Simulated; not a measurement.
For Ca2ZnN2 (I4/mmm, No. 139), PBE (PAW) gives:

| Item | Result |
|---|---|
| equilibrium lattice constant a | 3.595 Å |
| c axis length | 12.582 Å |
| bulk modulus | 78.4 GPa |
| cohesive energy | 3.80 eV/atom |
| band gap at the measured cell | 0.76 eV |

What does r²SCAN (PAW) give for the same quantities?


- lattice constant a: 3.572 Å (shrinks by 0.6 %)
- lattice parameter c: 12.500 Å (falls by 0.7 %)
- bulk modulus: 86.7 GPa (increases by 11 %)
- cohesive energy: 3.91 eV/atom (increases by 0.11 eV/atom)
- band gap at the measured cell: 1.01 eV (goes up by 0.25 eV)

For comparison: band gap 1.6 eV (measured, temperature not stated, no zero-point or thermal correction; as tabulated in Kumar and Gautam (2023), arXiv:2209.12458).

Changes are worked out from the printed values.

Unless a cell is named, each level is at its own relaxed cell (PBE 16.26, r²SCAN 15.95 Å³/atom).

Density-functional gaps are differences of (generalised) Kohn–Sham levels.

Caveats: the bulk modulus is −V dP/dV from two relaxed cells at ±2 % in volume (PBE, r²SCAN). The program's density-functional and Hartree–Fock values are scalar-relativistic unless marked +SOC, with PAW data made under PBE.
